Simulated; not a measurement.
System: spinel CdAl2O4. Method: HSE06 (PAW).

Settings: plane-wave cutoff 460 eV, 6×6×6 k mesh, Fermi–Dirac smearing 0.01 eV, scalar-relativistic PAW data made under PBE.

Cell (relaxed at this level):

```yaml
crystal:
  lattice:
    - [0.00000, 4.18359, 4.18359]
    - [4.18359, 0.00000, 4.18359]
    - [4.18359, 4.18359, 0.00000]
  atoms:
    - { symbol: Al, position: [0.62500, 0.12500, 0.62500] }
    - { symbol: Al, position: [0.12500, 0.62500, 0.62500] }
    - { symbol: Al, position: [0.62500, 0.62500, 0.12500] }
    - { symbol: Al, position: [0.62500, 0.62500, 0.62500] }
    - { symbol: Cd, position: [0.00000, 0.00000, 0.00000] }
    - { symbol: Cd, position: [0.25000, 0.25000, 0.25000] }
    - { symbol: O, position: [0.39507, 0.81478, 0.39507] }
    - { symbol: O, position: [0.43522, 0.85493, 0.85493] }
    - { symbol: O, position: [0.39507, 0.39507, 0.81478] }
    - { symbol: O, position: [0.85493, 0.43522, 0.85493] }
    - { symbol: O, position: [0.39507, 0.39507, 0.39507] }
    - { symbol: O, position: [0.85493, 0.85493, 0.85493] }
    - { symbol: O, position: [0.81478, 0.39507, 0.39507] }
    - { symbol: O, position: [0.85493, 0.85493, 0.43522] }
```

Task: What does this level give for the band gap?

Result: 
band gap: 4.50 eV

Spin–orbit coupling is not included.

Cost on a shared machine: very roughly 40 core-minutes.

The program is a quantum-chemistry and plane-wave code.
